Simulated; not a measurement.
**5 layers of WS2, started at parallel, no shift (WS2 trigonal-prismatic (1H); facing S atop S, which symmetry holds and which is mostly a maximum against sliding)**

These are PBE+D3(BJ) (plane waves to 420 eV, PAW) values and carry that method's errors. No spin–orbit coupling; with elements this heavy it can move edges by tenths of an eV. Its k-point mesh 12×12×1, Fermi–Dirac width 0.01 eV. A dipole correction is on.

| Item | Value |
|---|---|
| gap between facing atomic planes | 3.52, 3.51, 3.51, 3.52 Å |
| step of the vacuum level across the stack (top less bottom) | 0.00 eV |
| PBE gap over the mesh and listed points off it | 1.36 eV, indirect (lowest direct gap 1.88 eV) |
| valence and conduction edges under the vacuum level of the lower face | 5.32 and 3.96 eV |

```
CELL_PARAMETERS angstrom
      3.15936     0.00000     0.00000
     -1.57968     2.73608     0.00000
      0.00000     0.00000    46.10000
ATOMIC_POSITIONS crystal
  S  0.66667 0.33333 0.17688
  W  0.33333 0.66667 0.21107
  S  0.66667 0.33333 0.24522
  S  0.66667 0.33333 0.32147
  W  0.33333 0.66667 0.35562
  S  0.66667 0.33333 0.38976
  S  0.66667 0.33333 0.46586
  W  0.33333 0.66667 0.50000
  S  0.66667 0.33333 0.53414
  S  0.66667 0.33333 0.61024
  W  0.33333 0.66667 0.64438
  S  0.66667 0.33333 0.67853
  S  0.66667 0.33333 0.75478
  W  0.33333 0.66667 0.78893
  S  0.66667 0.33333 0.82312
```
